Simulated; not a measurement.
A geometry from early in the relaxation of the (210) surface of rock-salt TaN (a high-symmetry phase, unstable at 0 K and held by its symmetry) in its 1x1 cell (cut with top plane N + Ta, bottom plane N + Ta), outermost plane spacing 0.99 Å in the ideal cut.

Host crystal: rock-salt TaN, a metal or without a clear band gap (PBE).

```yaml
crystal:
  lattice:
    - [4.41718, 0.00000, 0.00000]
    - [-2.20859, 4.93855, 0.00000]
    - [0.00000, 0.00000, 26.00000]
  atoms:
    - { symbol: N, position: [0.80000, 0.60000, 0.31006] }
    - { symbol: Ta, position: [0.30000, 0.60000, 0.31006] }
    - { symbol: N, position: [0.10000, 0.20000, 0.34804] }
    - { symbol: Ta, position: [0.60000, 0.20000, 0.34804] }
    - { symbol: N, position: [0.40000, 0.80000, 0.38603] }
    - { symbol: Ta, position: [0.90000, 0.80000, 0.38603] }
    - { symbol: N, position: [0.70000, 0.40000, 0.42402] }
    - { symbol: Ta, position: [0.20000, 0.40000, 0.42402] }
    - { symbol: N, position: [0.00000, 0.00000, 0.46201] }
    - { symbol: Ta, position: [0.50000, 0.00000, 0.46201] }
    - { symbol: N, position: [0.30000, 0.60000, 0.50000] }
    - { symbol: Ta, position: [0.80000, 0.60000, 0.50000] }
    - { symbol: N, position: [0.60000, 0.20000, 0.53799] }
    - { symbol: Ta, position: [0.10000, 0.20000, 0.53799] }
    - { symbol: N, position: [0.90000, 0.80000, 0.57598] }
    - { symbol: Ta, position: [0.40000, 0.80000, 0.57598] }
    - { symbol: N, position: [0.20000, 0.40000, 0.61397] }
    - { symbol: Ta, position: [0.70000, 0.40000, 0.61397] }
    - { symbol: N, position: [0.50000, 0.00000, 0.65196] }
    - { symbol: Ta, position: [0.00000, 0.00000, 0.65196] }
    - { symbol: N, position: [0.80000, 0.60000, 0.68994] }
    - { symbol: Ta, position: [0.30000, 0.60000, 0.68994] }
```

Slab: 22 atoms, N11Ta11, 9.9 Å thick at the start (thin: gaps and levels are the slab's own); k 9x8x1, smearing 0.1 eV, dipole-corrected; one frame; held to the part of the start's symmetry that mesh and held atoms allow; no spin, no spin-orbit, no U.

### Question
Which of the free atoms feel forces over three tenths of the largest in PBE run with an electronic-structure code, and what are they?

### Answer


```csv
atom,Fx (eV/Å),Fy,Fz
Ta2,0.00,-0.20,3.34
Ta22,0.00,0.20,-3.34
Ta6,0.00,0.37,-1.13
Ta18,0.00,-0.37,1.13
```
